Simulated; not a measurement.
Start from BeTe in the zinc blende structure (space group F-43m, No. 216; a = 5.6635 Å). Axes: x, y, z lie along the cube axes.

One thing is altered: biaxial strain +1.25 %, plane normal [111], relaxed out of plane (Cartesian); in-plane vectors clamped, the third vector and the atoms free.

Calculations: DFT with PBE, PAW potentials and a 420 eV plane-wave cutoff, without spin-orbit coupling.

Problem. Give the band edges at the high-symmetry points of the new zone, measured from its valence-band maximum.

Solution. 
```csv
point,valence edge (eV),conduction edge (eV)
Γ,0.00,3.40
T,-1.23,2.78
H₂,-3.10,5.16
H₀,-3.10,5.16
L,-1.09,2.95
S₀,-2.14,2.75
S₂,-2.14,2.75
F,-2.52,1.99
```

The gap is 1.99 eV, indirect, Γ → F.

With Te present, leaving out spin-orbit coupling can change the band edges. Stability against distortions was not tested. Labels are those of the standard path for the cell's own space group.
